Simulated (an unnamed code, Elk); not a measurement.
An Elk input for a self-consistent single point of ZrAs (P6_3/mmc, 8 atoms in the cell) (DFT, PBEsol, all-electron FP-LAPW, Elk's shipped species files, APW+lo basis with extra local orbitals):

```
tasks
  0

xctype
  22

tforce
  .true.

rgkmax
  8.0

gmaxvr
  18.0

lmaxapw
  10

lmaxo
  8

nxlo
  2

lorbcnd
  .true.

lradstp
  2

nrmtscf
  2.0

rmtscf
  0.96

lmaxi
  4

stype
  0

swidth
  0.00367493

scale
  1.889726125

avec
    3.8700491456   -0.0000002838    0.0000000000
   -1.9350243270    3.3515610158    0.0000000000
    0.0000000000    0.0000000000   13.0204950000

sppath
  'species/'

atoms
  2   : nspecies
  'Zr.in'   : spfname
  4   : natoms; atposl, bfcmt below
  0.3333333333  0.6666666667  0.1165400000    0.0 0.0 0.0
  0.6666666667  0.3333333333  0.8834600000    0.0 0.0 0.0
  0.6666666667  0.3333333333  0.6165400000    0.0 0.0 0.0
  0.3333333333  0.6666666667  0.3834600000    0.0 0.0 0.0
  'As.in'   : spfname
  4   : natoms; atposl, bfcmt below
  0.0000000000  0.0000000000  0.0000000000    0.0 0.0 0.0
  0.0000000000  0.0000000000  0.5000000000    0.0 0.0 0.0
  0.3333333333  0.6666666667  0.7500000000    0.0 0.0 0.0
  0.6666666667  0.3333333333  0.2500000000    0.0 0.0 0.0

ngridk
  5 5 2
```

Give the unnamed-code input for the same structure, mesh, smearing and functional.

This is the input that was run; spellings and numerical settings could be chosen otherwise.

Unnamed-code input:
```yaml
# ZrAs
crystal:
  lattice:
    - [3.870049, 0.000000, 0.000000]
    - [-1.935024, 3.351561, 0.000000]
    - [0.000000, 0.000000, 13.020495]
  atoms:
    - { symbol: Zr, position: [0.333333, 0.666667, 0.116540] }
    - { symbol: Zr, position: [0.666667, 0.333333, 0.883460] }
    - { symbol: Zr, position: [0.666667, 0.333333, 0.616540] }
    - { symbol: Zr, position: [0.333333, 0.666667, 0.383460] }
    - { symbol: As, position: [0.000000, 0.000000, 0.000000] }
    - { symbol: As, position: [0.000000, 0.000000, 0.500000] }
    - { symbol: As, position: [0.333333, 0.666667, 0.750000] }
    - { symbol: As, position: [0.666667, 0.333333, 0.250000] }
basis:
  ecutwfc: 30.9 Ry
kpoints:
  mp_grid: { grid: [5, 5, 2] }
hamiltonian:
  xc: pbesol
  pseudopotentials: { paw: { folder: ./paw }, kind: paw }
scf:
  occupations: { method: gaussian, width: 0.0073 Ry }
output:
  forces: true
  eigenvalues: true
  stress: true
```

Basis settings and potentials, where a program has them, do not carry over. This input uses DFT, PBEsol, plane waves, PAW files made with PBE. The width in Ry is rounded to four decimals.

The starting cell comes from a database of computed structures (which also holds hypothetical and non-ambient phases and stackings), without a prior relaxation at this level. Its lattice was rescaled by a random factor within 2.5 % of one.
